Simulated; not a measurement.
An input (PBE (PAW; 420 eV plane waves; without spin-orbit coupling), earlier PAW set):

Input:
```yaml
crystal:
  lattice:
    - [-0.0149137982, 3.1070412868, 3.1070412868]
    - [3.1070412868, -0.0149137982, 3.1070412868]
    - [3.0921274886, 3.0921274886, 0]
  atoms:
    - { symbol: Sb, position: [0.75, 0.75, 0.75] }
    - { symbol: Ga, position: [0, 0, 0] }
basis: { ecutwfc: 420, ecutrho_ratio: 4, xc_grid: 2, fft_grid_basis: typed }
kpoints: { mp_grid: { grid: [13, 13, 13] } }
hamiltonian:
  xc: pbe
  dispersion: none
  pseudopotentials: { paw: { folder: ./paw }, kind: paw }
scf: { occupations: { method: fermi_dirac, width: 0.05 }, convergence: { dr2_threshold: 0.0000000002 } }
relax: { f_tol: 0.005, max_steps: 50 }
output: { forces: true, stress: true }
checkpoint: { write: state.ck, write_every: 1000 }
```

Problem. Which symmetry and how many k-points will the program report, and about how many plane waves at Γ?

Solution. Space group Imm2 (ITA 44) with 4 operations, k-points 343 of 2197, and 1211 plane waves at Γ.

The cells carry an imposed strain or load. Whether these cells are dynamically stable was not tested. All final runs are without spin polarisation. The cell was made from GaSb in the zinc blende structure (space group F-43m, No. 216) by this change: tensor shear ε_xy = −0.48 %.
